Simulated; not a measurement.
Functionals compared on H on the 1x1 (10-10) surface of wurtzite AlN (cut with top plane Al + N), one in a 2x1 cell, started at the site 'top Al #2', in the program (plane waves, PAW). The structure was relaxed with PBE, and H ended in a bridge between two Al atoms, 1.97 Å from each; the other rows are single points on it, each with its references at the same level. Cutoff 420 eV (500 eV for r2SCAN). The points keep PBE's geometry, so the relaxation of a polaron and the settling of charge on one site are left out.

Set-up: 33 atoms, 8.9 Å thick at the start under the adsorbate (thin: gaps and levels are the slab's own); mesh 3x4x1; 0.01 eV smearing; dipole correction on; 16 atoms held, the rest relaxed; symmetry of the start imposed; spin-polarised, ending with about 1.0 μB a cell; orders that need a larger cell were not tried, no spin-orbit, no U, no dispersion correction. The slab shows a gap of only 0.04 eV on its mesh. These notes are the PBE run's. RPBE: The program's check for a lower electronic state was not made. r2SCAN: The program's check for a lower electronic state was not made. Adsorption energies are against ½ H2(g). A negative adsorption energy means that the adsorbate is more stable on the surface than in its reference.

| functional | adsorption energy (eV) |
|---|---|
| PBE | 1.63 |
| RPBE | ___ |
| r2SCAN | 1.71 |

Q: Complete the blanks.

A: 
- RPBE, adsorption energy (eV): 1.66

The program is a code for electronic structure.
